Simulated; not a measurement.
Take CdTe in the zinc blende structure (space group F-43m, No. 216) as the base.

```yaml
crystal:
  lattice:
    - [0.00000, 3.30901, 3.30901]
    - [3.30901, 0.00000, 3.30901]
    - [3.30901, 3.30901, 0.00000]
  atoms:
    - { symbol: Cd, position: [0.00000, 0.00000, 0.00000] }
    - { symbol: Te, position: [0.25000, 0.25000, 0.25000] }
```

Cartesian axes are those of the cell as printed.

Method: PBE, PAW, cutoff 420 eV, scalar-relativistic without spin-orbit coupling.

Perturbation: compressive biaxial strain of 0.83 % in the plane normal to [111], as in epitaxy on a mismatched substrate; the out-of-plane cell vector and the atoms relax.

Question: What does the calculation give for the out-of-plane strain after the change?

Answer: The out-of-plane strain amounts to +0.64 %.

Whether these cells are dynamically stable was not tested.
